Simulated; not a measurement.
Start from TlBr in the CsCl type structure (space group Pm-3m, No. 221; a = 4.053 Å). Axes: x, y, z lie along the cube axes.

Method: PBE, no spin-orbit coupling.

For the base:

| Quantity | Result |
|---|---|
| Valley order | X along ⟨100⟩ 1.99 eV; R along ⟨111⟩ 2.35 eV |
| Shortest interatomic distance | 3.510 Å |

It is then changed as follows: tensile biaxial strain of 2.50 % in the plane normal to [001], as in epitaxy on a mismatched substrate; the out-of-plane cell vector and the atoms relax.

Q: How does this affect the valley order and shortest interatomic distance?

A: The valley order (the lowest conduction-band minima on the path, energy above the VBM, named in the base's zone) changes from X along ⟨100⟩ 1.99 eV; R along ⟨111⟩ 2.35 eV to X along [001] 1.90 eV; X along [010] 2.11 eV; R along [111] 2.28 eV; the shortest interatomic distance rises by 0.042 Å (3.510 Å → 3.552 Å).

Spin-orbit coupling, missing from the scalar runs, can matter with Tl. The levels and masses belong to the bands next to the band gap. Whether these cells are dynamically stable was not tested.
